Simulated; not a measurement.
Start from C in the graphite type structure (space group P6_3/mmc, No. 194; a = 2.458 Å, c = 6.563 Å; layered, stacked along the Cartesian z axis). Axes: x lies along a and z along c of the hexagonal cell.

Calculations: unnamed code, PBEsol-D3(BJ), PAW, cutoff 420 eV, scalar-relativistic without spin-orbit coupling.

Before the change:

- Pressure: 0.0 GPa
- Shortest interatomic distance: 1.419 Å

The change: the symmetric strain tensor [0.0073 0.0043 -0.0020; 0.0043 0.0021 -0.0061; -0.0020 -0.0061 0.0123]; the atoms relax in the strained cell.

**Question.** What does the calculation give for the pressure after the change?

**Answer.** The pressure (mean of the normal stresses, compression positive) goes from zero to -4.2 GPa.

**Question.** Estimate the effect on the shortest interatomic distance.

**Answer.** The shortest interatomic distance goes up by 0.004 Å, from 1.419 Å to 1.423 Å.

**Question.** Predict the new energy relative to the base.

**Answer.** The energy grows by 2.9 meV/atom.

**Question.** What happens to the largest internal atomic displacement?

**Answer.** The largest internal atomic displacement amounts to 0.013 Å.

Whether these cells are dynamically stable was not tested. Gaps under 0.05 eV, about the width of the smearing, are given as zero.
